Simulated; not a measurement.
**Pressure series in RbBr**

Take RbBr in the rock salt structure (space group Fm-3m, No. 225; a = 7.0177 Å) as the base.

Cell and atoms are relaxed at each pressure.

The values are results of PBE, no spin-orbit coupling, not measurements.

Notes on the quantities. enthalpy: H = E + PV relative to the base's energy.

```json
[
 {"variant": "base", "band gap": "4.19 eV", "width of the top valence band": "0.33 eV", "enthalpy": "–", "density": "3.18 g/cm³", "electron mass": "0.39 mₑ (at Γ)"},
 {"variant": "pressure −1 GPa", "band gap": "3.94 eV", "width of the top valence band": "0.29 eV", "enthalpy": "-0.28 eV/atom", "density": "2.85 g/cm³", "electron mass": "0.41 mₑ (at Γ)"},
 {"variant": "pressure 0.3 GPa", "band gap": "4.25 eV", "width of the top valence band": "0.33 eV", "enthalpy": "+0.08 eV/atom", "density": "3.26 g/cm³", "electron mass": "0.38 mₑ (at Γ)"},
 {"variant": "pressure 0.7 GPa", "band gap": "4.32 eV", "width of the top valence band": "0.34 eV", "enthalpy": "+0.18 eV/atom", "density": "3.35 g/cm³", "electron mass": "0.37 mₑ (at Γ)"},
 {"variant": "pressure 1.5 GPa", "band gap": "4.44 eV", "width of the top valence band": "0.38 eV", "enthalpy": "+0.38 eV/atom", "density": "3.51 g/cm³", "electron mass": "0.37 mₑ (at Γ)"},
 {"variant": "pressure 3 GPa", "band gap": "4.62 eV", "width of the top valence band": "0.45 eV", "enthalpy": "+0.74 eV/atom", "density": "3.76 g/cm³", "electron mass": "0.35 mₑ (at Γ)"},
 {"variant": "pressure 5 GPa", "band gap": "4.83 eV", "width of the top valence band": "0.54 eV", "enthalpy": "+1.18 eV/atom", "density": "4.02 g/cm³", "electron mass": "0.34 mₑ (at Γ)"},
 {"variant": "pressure 7.5 GPa", "band gap": "5.03 eV", "width of the top valence band": "0.63 eV", "enthalpy": "+1.69 eV/atom", "density": "4.29 g/cm³", "electron mass": "0.33 mₑ (at Γ)"},
 {"variant": "pressure 10 GPa", "band gap": "5.11 eV", "width of the top valence band": "0.71 eV", "enthalpy": "+2.18 eV/atom", "density": "4.52 g/cm³", "electron mass": "1.2 mₑ along k, 0.40 mₑ across (at X)"}
]
```

Load acts through the strain it causes; cell and atoms are relaxed under it. Effective masses come from finite differences of ±0.01 Å⁻¹. Along k means along the line from Γ to the band edge. Whether these cells are dynamically stable was not tested. No other phases were tried under pressure.
